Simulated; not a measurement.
SnO2 under load (space group P4_2/mnm), PBEsol with spin-orbit coupling, rigid bands run with an electronic-structure code. Condition of this run: hydrostatic pressure 2 GPa (the target of the relaxation). Band gap 1.03 eV, N_c = 2.09e18 cm⁻³ and N_v = 4.65e19 cm⁻³ at 300 K, conductivity masses along z (a = (4.75, 0.00, 0.00) Å; b = (0.00, 4.75, 0.00) Å; c = (0.00, 0.00, 3.21) Å) of 0.181 mₑ (electrons) and 1.94 mₑ (holes). Take k_BT = 0.02585 eV.

**Question.** Find the intrinsic carrier density and the intrinsic Fermi level.

**Answer.** n_i = √(N_c N_v) exp(−E_g/2k_BT) = 9.86e18 × exp(−19.92) = 2.2e10 cm⁻³. The level lies (k_BT/2) ln(N_v/N_c) = 40 meV from mid-gap (positive towards the conduction band). Each 0.1 eV added to the gap lowers n_i by a factor of 6.9.

**Question.** A film of it is 3 nm thick, with its normal along the direction named. Estimate the confinement energies in an infinite well.

**Answer.** ħ²π²/(2m t²) = 0.376 eV·nm²/(m/mₑ × t²) gives 231 meV for electrons and 21.5 meV for holes, so the gap would widen to about 1.28 eV. Finite barriers and nonparabolic bands lower this, and with several valleys or bands the heaviest mass along the normal sets the lowest level, not this average.

**Question.** What thermal injection velocity √(2k_BT/πm) limits a ballistic channel along the direction named?

**Answer.** 1.26e7 cm/s for electrons and 3.86e6 cm/s for holes, a ratio of √(m_h/m_e) = 3.27, for dilute carriers.

Rigid bands with the computed gap, which PBEsol puts far below the measured one of SnO2, so the real intrinsic density is lower by many orders of magnitude; masses take one relaxation time for all states.
